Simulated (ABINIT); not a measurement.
**Parameter sweep on Mg3Au (P6_3/mmc, 8 atoms in the cell)**

```
CELL_PARAMETERS angstrom
      4.64000     0.00000     0.00000
     -2.32000     4.01836     0.00000
      0.00000     0.00000     8.46000
ATOMIC_POSITIONS crystal
  Mg 0.33333 0.66667 0.58300
  Mg 0.66667 0.33333 0.08300
  Mg 0.33333 0.66667 0.91700
  Mg 0.66667 0.33333 0.41700
  Au 0.00000 0.00000 0.25000
  Au 0.00000 0.00000 0.75000
  Mg 0.33333 0.66667 0.25000
  Mg 0.66667 0.33333 0.75000
```

Base run A: PBEsol, norm-conserving pseudopotentials (PseudoDojo nc-sr-04 PBEsol standard) (ABINIT 10.0.3), self-consistent single point.

Its settings: pseudos = [Mg.upf, Au.upf]; ecut = 42 Ha; ixc = -116133; occopt = 6; tsmear = 0.00367493 Ha; ngkpt = 4 4 2; nshiftk = 1; shiftk = 0 0 0; potentials = PseudoDojo nc-sr-04 PBEsol standard; nband = 61; kptopt = 1; nstep = 60; tolvrs = 1e-12.

The starting cell comes from a database of published, mostly measured structures (it also holds non-ambient and calculated ones), without a prior relaxation at this level. Without a gap this mesh is coarse (it stands for a supercell whose shortest vector is 17 Å).

ΔF is the free energy per atom less that of run A. 

Run A gave: pressure (GPa) 2.71; largest force (eV/Å) 0.248.

Runs:
- B: lattice scaled by 0.97
- C: lattice scaled by 0.97; ecut: 42 Ha → 25 Ha
- D: lattice scaled by 0.985
- E: lattice scaled by 0.985; ecut: 42 Ha → 25 Ha
- F: lattice scaled by 1.015
- G: lattice scaled by 1.015; ecut: 42 Ha → 25 Ha
- H: lattice scaled by 1.03
- I: lattice scaled by 1.03; ecut: 42 Ha → 25 Ha
- J: ecut: 42 Ha → 25 Ha

Question: What does run B change against A?

Answer: The free energy goes up by 65.5 meV/atom, the pressure goes from 2.71 to 9.94 GPa and the largest force goes from 0.248 to 0.168 eV/Å.

Question: What does run E change against A?

Answer: The free energy goes up by 2.79 eV/atom, the pressure goes from 2.71 to -125.3 GPa and the largest force goes from 0.248 to 0.205 eV/Å.

Question: What does run J change against A?

Answer: The free energy rises by 2.75 eV/atom, the pressure goes from 2.71 to -122.2 GPa and the largest force hardly changes (0.248 to 0.250 eV/Å). The jumps in energy and pressure are artefacts of a cutoff too low for these pseudopotentials, not a real tension in the crystal; the same holds for the other runs at 25 Ha (C, E, G and I).

| run | ΔF (meV/atom) | pressure (GPa) | largest force (eV/Å) |
|---|---|---|---|
| A | 0.00 | 2.71 | 0.248 |
| B | 65.5 | 9.94 | 0.168 |
| C | 2835.7 | -127.59 | 0.156 |
| D | 23.5 | 5.97 | 0.214 |
| E | 2790.1 | -125.30 | 0.205 |
| F | -7.7 | 0.11 | 0.292 |
| G | 2756.5 | -119.77 | 0.299 |
| H | -2.2 | -1.95 | 0.333 |
| I | 2753.5 | -116.42 | 0.354 |
| J | 2751.1 | -122.21 | 0.250 |
